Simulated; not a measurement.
Antifluorite Na2O, treated with LC-ωPBE (plane waves, PAW).

Numerical settings: plane-wave cutoff 460 eV, 8×8×8 k mesh, Fermi–Dirac smearing 0.01 eV, scalar-relativistic PAW data made under PBE.

Cell (relaxed at this level):

```
Na2O
1.0
    0.00000     2.74987     2.74987
    2.74987     0.00000     2.74987
    2.74987     2.74987     0.00000
Na O
2 1
Cartesian
  1.37494   1.37494   1.37494
  4.12481   4.12481   4.12481
  0.00000   0.00000   0.00000
```

Question: What does this level give for the bulk modulus B0, band gap and pressure derivative B′ of the bulk modulus?

Answer: 
- bulk modulus B0 = 53.5 GPa
- band gap = 8.75 eV (on the SCF k mesh) (direct)
- pressure derivative B′ of the bulk modulus = 4.2

Computing time: very roughly 7 core-minutes.

The program is an electronic-structure code.
